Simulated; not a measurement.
Consider TiB2 (space group P6/mmm, No. 191; a = 3.017 Å, c = 3.185 Å).

Computed with PBEsol/PAW, no SOC.

For the base:

```
Quantity    Value
--------  -------
Pressure  0.0 GPa
Band gap     zero
```

It is then changed as follows: every lattice vector is stretched by 2.00 %; the atoms relax in the strained cell.

### Question
Estimate the effect on the pressure.

### Answer
The pressure (mean of the normal stresses, compression positive) goes from zero to -14.2 GPa.

### Question
How does this affect the energy relative to the base?

### Answer
The energy rises by 24 meV/atom.

### Question
Predict the new band gap.

### Answer
The band gap remains zero.

The mesh was chosen for an insulator and is coarse for the gapless case. Whether these cells are dynamically stable was not tested. The final runs are not spin-polarised.
